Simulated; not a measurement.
Take BN in the zinc blende structure (space group F-43m, No. 216; a = 3.6241 Å) as the base. Axes: x, y, z lie along the cube axes.

The values are results of PBE (PAW, scalar-relativistic without spin-orbit coupling), earlier PAW set, not measurements.

The change: the cell is compressed by 0.90 % along z with no lateral relaxation; the atoms relax in the strained cell.

Q: Predict the stress tensor and what it implies for the stiffness.

A: Stress of the strained cell less that of the base (GPa, compression positive):
```
   1.57    0.00    0.00
   0.00    1.57    0.00
   0.00    0.00    7.07
```

Then −Δσ_ii/ε with ε = -0.0090 gives relaxed-ion elastic constants: C33 ≈ 786 GPa, C13 ≈ 175 GPa and C23 ≈ 175 GPa.

Stability against distortions was not tested.
